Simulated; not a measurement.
SnO$_{2}$ under load (space group P4_2/mnm), PBE, rigid bands. Condition of this run: uniaxial stress along c of -4 GPa (compression positive) (the target of the relaxation). Band gap 0.92 eV, N_c = 1.86e18 cm⁻³ and N_v = 4.94e19 cm⁻³ at 300 K, conductivity masses along x (a = (4.75, 0.00, 0.00) Å; b = (0.00, 4.75, 0.00) Å; c = (0.00, 0.00, 3.26) Å) of 0.192 mₑ (electrons) and 1.48 mₑ (holes). Take k_BT = 0.02585 eV.

Problem. What thermal injection velocity √(2k_BT/πm) limits a ballistic channel along the direction named?

Solution. 1.23e7 cm/s for electrons and 4.42e6 cm/s for holes, a ratio of √(m_h/m_e) = 2.78, for dilute carriers.

Problem. Find the intrinsic carrier density and the intrinsic Fermi level.

Solution. n_i = √(N_c N_v) exp(−E_g/2k_BT) = 9.59e18 × exp(−17.79) = 1.8e11 cm⁻³. The level lies (k_BT/2) ln(N_v/N_c) = 42 meV from mid-gap (positive towards the conduction band). Each 0.1 eV added to the gap lowers n_i by a factor of 6.9.

Problem. What built-in voltage has an abrupt junction with N_A = 1e16 and N_D = 1e17 cm⁻³, all dopants ionised?

Solution. V_bi = E_g/e − (k_BT/e) ln(N_c N_v/(N_A N_D)) = 0.92 − 0.02585 × 11.43 = 0.62 V, for the computed gap.

Rigid bands with the computed gap, which PBE puts far too low for SnO$_{2}$: the real intrinsic density is lower by many orders of magnitude, and the built-in voltage is higher. Masses take one relaxation time for all states. Spin-orbit coupling is left out; where it splits the top of the valence band, N_v and the p-type Seebeck coefficient come out somewhat high without it. Geometry: cell and atoms relaxed with PBEsol.
